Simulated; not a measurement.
Input:

End structure of Cu on a Ni site (surface) in a 3x3 cell of the 1x1 (111) surface of fcc Ni, ferromagnetic:

```yaml
crystal:
  lattice:
    - [7.46572, 0.00000, 0.00000]
    - [-3.73286, 6.46550, 0.00000]
    - [0.00000, 0.00000, 25.50000]
  atoms:
    - { symbol: Ni, position: [0.11111, 0.22222, 0.38155] }
    - { symbol: Ni, position: [0.11111, 0.55556, 0.38155] }
    - { symbol: Ni, position: [0.11111, 0.88889, 0.38155] }
    - { symbol: Ni, position: [0.44444, 0.22222, 0.38155] }
    - { symbol: Ni, position: [0.44444, 0.55556, 0.38155] }
    - { symbol: Ni, position: [0.44444, 0.88889, 0.38155] }
    - { symbol: Ni, position: [0.77778, 0.22222, 0.38155] }
    - { symbol: Ni, position: [0.77778, 0.55556, 0.38155] }
    - { symbol: Ni, position: [0.77778, 0.88889, 0.38155] }
    - { symbol: Ni, position: [0.22217, 0.11116, 0.46029] }
    - { symbol: Ni, position: [0.22217, 0.44435, 0.46029] }
    - { symbol: Ni, position: [0.22223, 0.77778, 0.46012] }
    - { symbol: Ni, position: [0.55555, 0.11110, 0.46012] }
    - { symbol: Ni, position: [0.55526, 0.44430, 0.46015] }
    - { symbol: Ni, position: [0.55555, 0.77778, 0.46012] }
    - { symbol: Ni, position: [0.88899, 0.11116, 0.46029] }
    - { symbol: Ni, position: [0.88904, 0.44430, 0.46015] }
    - { symbol: Ni, position: [0.88904, 0.77807, 0.46015] }
    - { symbol: Ni, position: [0.00028, 0.00057, 0.53999] }
    - { symbol: Ni, position: [0.00028, 0.33305, 0.53999] }
    - { symbol: Ni, position: [0.99973, 0.66653, 0.53959] }
    - { symbol: Ni, position: [0.33321, 0.00013, 0.53977] }
    - { symbol: Ni, position: [0.33277, 0.33305, 0.53999] }
    - { symbol: Ni, position: [0.33321, 0.66641, 0.53977] }
    - { symbol: Ni, position: [0.66692, 0.00013, 0.53977] }
    - { symbol: Ni, position: [0.66680, 0.33361, 0.53959] }
    - { symbol: Ni, position: [0.66680, 0.66653, 0.53959] }
    - { symbol: Cu, position: [0.11111, 0.22222, 0.62281] }
    - { symbol: Ni, position: [0.11134, 0.55788, 0.61835] }
    - { symbol: Ni, position: [0.11134, 0.88680, 0.61835] }
    - { symbol: Ni, position: [0.44654, 0.22199, 0.61835] }
    - { symbol: Ni, position: [0.44654, 0.55788, 0.61835] }
    - { symbol: Ni, position: [0.44444, 0.88889, 0.61853] }
    - { symbol: Ni, position: [0.77546, 0.22199, 0.61835] }
    - { symbol: Ni, position: [0.77778, 0.55556, 0.61833] }
    - { symbol: Ni, position: [0.77546, 0.88680, 0.61835] }
```

Set-up: 36 atoms, 6.0 Å thick at the start (thin: gaps and levels are the slab's own); mesh 5x5x1; 0.1 eV smearing; dipole correction on; 9 atoms held, the rest relaxed; start symmetry kept, larger cells not searched; spin-polarised, no spin-orbit, no U.

### Question
What is the computed change of the step from the bottom to the top vacuum level, against the clean slab (PBE run with an electronic-structure code)?

### Answer
-0.013 eV

### Question
Estimate the work function of the top face that PBE returns for this input.

### Answer
5.06 eV

### Question
What is the computed formation energy of the substitution, from the clean slab, with fcc Cu and ferromagnetic fcc Ni as reservoirs (PBE)?

### Answer
-0.082 eV

### Question
What is the computed change of the top face's work function against the clean slab (PBE)?

### Answer
-0.016 eV
